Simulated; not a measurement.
**Ti, response to strain**

Base system: Ti in the hcp (Mg type) structure (space group P6_3/mmc, No. 194; a = 2.9395 Å, c = 4.6539 Å; relaxed with 0.1 eV smearing). Axes: x lies along a and z along c of the hexagonal cell.

Strains are applied to the cell and any free atomic positions relax; under biaxial strain the out-of-plane vector relaxes too.

Levels (PAW, earlier PAW set): PBE (420 eV, without spin-orbit coupling); r2SCAN (500 eV, scalar-relativistic without spin-orbit coupling).

The base cell above is that of PBE; each level relaxes its own structures.

Notes on the quantities. pressure: mean of the normal stresses, compression positive.

| case | pressure, PBE | pressure, r2SCAN |
|---|---|---|
| biaxial strain −1.73 %, plane normal [001], relaxed out of plane | 2.3 GPa | 2.6 GPa |
| biaxial strain −1.23 %, plane normal [001], relaxed out of plane | 1.6 GPa | 1.8 GPa |
| biaxial strain +0.97 %, plane normal [001], relaxed out of plane | -1.2 GPa | -1.4 GPa |
| biaxial strain +2.28 %, plane normal [001], relaxed out of plane | -2.7 GPa | -3.1 GPa |
| isotropic strain −1.02 % | 3.6 GPa | 3.8 GPa |
| isotropic strain +2.37 % | -6.9 GPa | -7.2 GPa |
| isotropic strain +4.31 % | -11.1 GPa | -11.8 GPa |
| uniaxial strain ε_zz = −1.03 % | 1.2 GPa | 1.2 GPa |
| uniaxial strain ε_zz = +0.44 % | -0.5 GPa | -0.5 GPa |
| uniaxial strain ε_zz = +0.63 % | -0.7 GPa | -0.7 GPa |
| tensor shear ε_xy = +2.68 % | 0.1 GPa | 0.1 GPa |
| tensor shear ε_yz = −1.83 % | 0.0 GPa | 0.0 GPa |

The two levels differ by at most about 0.7 GPa. They put the cases in the same order.

Stability against distortions was not tested. The final runs are not spin-polarised.
